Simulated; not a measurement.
A geometry from early in the relaxation of O on the 1x1 (0001) surface of hexagonal WC (cut with top plane W), one in a 2x1 cell, started at the site 'over C at depth 1.4 Å'.

Host crystal: hexagonal WC, a metal or without a clear band gap (PBE).

```yaml
crystal:
  lattice:
    - [5.84411, 0.00000, 0.00000]
    - [-1.46103, 2.53057, 0.00000]
    - [0.00000, 0.00000, 28.00000]
  atoms:
    - { symbol: W, position: [0.00000, 0.00000, 0.34912] }
    - { symbol: W, position: [0.50000, 0.00000, 0.34912] }
    - { symbol: C, position: [0.33333, 0.33333, 0.39763] }
    - { symbol: C, position: [0.83333, 0.33333, 0.39763] }
    - { symbol: W, position: [0.00000, 0.00000, 0.44911] }
    - { symbol: W, position: [0.50000, 0.00000, 0.44911] }
    - { symbol: C, position: [0.33333, 0.33333, 0.50000] }
    - { symbol: C, position: [0.83333, 0.33333, 0.50000] }
    - { symbol: W, position: [0.00000, 0.00000, 0.55089] }
    - { symbol: W, position: [0.50000, 0.00000, 0.55089] }
    - { symbol: C, position: [0.33333, 0.33333, 0.60237] }
    - { symbol: C, position: [0.83333, 0.33333, 0.60237] }
    - { symbol: W, position: [0.00000, 0.00000, 0.65088] }
    - { symbol: W, position: [0.50000, 0.00000, 0.65088] }
    - { symbol: O, position: [0.33333, 0.33333, 0.70874] }
```

Model: 15-atom slab, 8.4 Å thick at the start under the adsorbate (thin: gaps and levels are the slab's own), 6x12x1 mesh, Fermi-Dirac 0.1 eV, dipole correction, one frame; symmetry of the start imposed; no spin, no spin-orbit, no U, no dispersion correction.

Which of the free atoms feel forces over three tenths of the largest with PBE, and what are they? Held atoms (counted from 1): 1, 2, 3, 4, 5, 6.



```json
[
 {"atom": "O15", "Fx (eV/Å)": "-0.08", "Fy": "-0.05", "Fz": "-5.28"},
 {"atom": "W14", "Fx (eV/Å)": "-0.26", "Fy": "-0.15", "Fz": "3.88"},
 {"atom": "W13", "Fx (eV/Å)": "0.36", "Fy": "0.21", "Fz": "1.78"}
]
```
